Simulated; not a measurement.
```xyz
12
Lattice="3.0971 0.0000 0.0000 0.0000 3.0971 0.0000 0.0000 0.0000 13.9959" Properties=species:S:1:pos:R:3 pbc="T T T"
Al     0.0000     0.0000     0.0000
N      1.5485     0.0000     1.0918
Ga     1.5485     1.5485     2.2824
N      0.0000     1.5485     3.4622
Ga     0.0000     0.0000     4.6405
N      1.5485     0.0000     5.8192
Ga     1.5485     1.5485     6.9979
N      0.0000     1.5485     8.1767
Ga     0.0000     0.0000     9.3554
N      1.5485     0.0000    10.5337
Ga     1.5485     1.5485    11.7135
N      0.0000     1.5485    12.9040
```

Computed with PBE (plane waves to 420 eV, PAW). Spin–orbit coupling is left out; PBE gaps are too small against experiment. Its k-point mesh 8×8×2, Fermi–Dirac width 0.01 eV.

Task: This cell holds two materials in layers. Name them, and give its gap.

Result: A (001) superlattice of 1 double layers of AlN and 5 of GaN (both in the zinc blende type), in-plane lattice that of SiC; the cell holds Al1N6Ga5 (AlN and GaN held in this type, which need not be the stable form).
strain of bulk AlN held on this lattice, in plane and along the normal: -0.53 %, then +0.54 %
strain of bulk GaN held on this lattice, in plane and along the normal: -3.71 %, then +3.67 %
PBE gap of the superlattice over the mesh and listed points off it: 1.94 eV
